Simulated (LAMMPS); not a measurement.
Symmetric tilt boundaries about [1-10] in HgTe (zinc blende) at 0 K, each the lowest of many starting structures.

Model: classical force field (static), pair style sw, file CdTeZnSeHgS0.sw, run in LAMMPS.

```csv
rotation (°),energy,Σ,excess volume,plane
20.1,0.344 J/m²,33,0.37 Å,(118)
38.9,0.421 J/m²,9,0.11 Å,(114)
70.5,0.371 J/m²,3,0.54 Å,(112)
109,0.000 J/m²,3,0.00 Å,(111)
121,0.267 J/m²,33,0.07 Å,(554)
130,0.304 J/m²,11,0.13 Å,(332)
```

Caution (rows 20.1; 121; 130): the lowest energy was reached by under three starts, so a lower structure may have been missed.

Caution: in zinc blende a boundary also has a polarity, which the axes of the two grains fix.

Caution: the zero energy of the (111) twin comes from the force field, whose short range can't tell the twin's stacking from the bulk's.
